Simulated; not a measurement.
Results of PBE (plane waves, PAW) for fcc Ce.

Numerical settings: plane-wave cutoff 520 eV, 18×18×18 k mesh, Fermi–Dirac smearing 0.05 eV, spin-polarised with parallel moments, scalar-relativistic PAW data made under PBE.

Cell (measured lattice):

```
Ce
1.0
    0.00000     2.58000     2.58000
    2.58000     0.00000     2.58000
    2.58000     2.58000     0.00000
Ce
1
Cartesian
  0.00000   0.00000   0.00000
```
Starting moments (μB, in the order of the record's atoms Ce): 1.0.

Question: Give the computed magnetic moment per atom (the cell's total over its atoms).

Answer: 
- magnetic moment per atom (the cell's total over its atoms) = 0.78 μB

The run finds no gap.

Note: the magnetic order was assumed, not searched for or taken from measurement; the 4f shell is treated without U or exact exchange, so its levels and filling can be wrong; cell and atoms aren't relaxed at this level (pressure -5.0 GPa).

Moments are spin moments.

Spin–orbit coupling is not included.

Computing time: about 19 core-seconds (a rough figure).
